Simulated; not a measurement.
TiB2: strain tensor (xx, yy, zz, yz, xz, xy) = (+2.08, −2.21, −1.47, +0.24, −1.03, −0.06) %

Base system: TiB2 (space group P6/mmm, No. 191; a = 3.017 Å, c = 3.185 Å). Axes: x lies along a and z along c of the hexagonal cell.

It is then changed as follows: the symmetric strain tensor [0.0208 -0.0005 -0.0103; -0.0005 -0.0221 0.0024; -0.0103 0.0024 -0.0147]; the atoms relax in the strained cell.

Level of theory: PBEsol (PAW; 420 eV plane waves; no spin-orbit coupling), earlier PAW set. Settings: 13×13×10 k-points, 0.05 eV Fermi–Dirac smearing.

* **Volume per atom**: 8.23 Å³ (base 8.37 Å³)
* **Space group**: P-1 (No. 2) (base P6/mmm (No. 191))
* **Shortest interatomic distance**: 171.3 pm (base 174.2 pm)
* **Energy relative to the base (free energy F)**: +21 meV/atom
* **Pressure (mean of the normal stresses, compression positive)**: 4.6 GPa (base 0.0 GPa)
* **Band gap**: zero (base zero)
* **Stress (xx, yy, zz, yz, xz, xy; compression positive)**: (-10.5, 16.3, 7.9, -1.5, 5.7, 0.3) GPa (rough)

Final structure:

```
CELL_PARAMETERS angstrom
      3.08004    -0.00166    -0.03108
     -1.54146     2.55613     0.02181
     -0.03280     0.00764     3.13813
ATOMIC_POSITIONS crystal
  Ti 0.00000 0.00000 0.00000
  B  0.33244 0.66479 0.49992
  B  0.66756 0.33521 0.50008
```

A case with no gap was solved on a k-mesh chosen for an insulator, which is coarse for it. Without a gap, meshes like the base's 13×13×10 leave anisotropic stresses uncertain by several tenths of a GPa, and small strain energies with them. No phonon test of stability was made. The final runs are not spin-polarised.
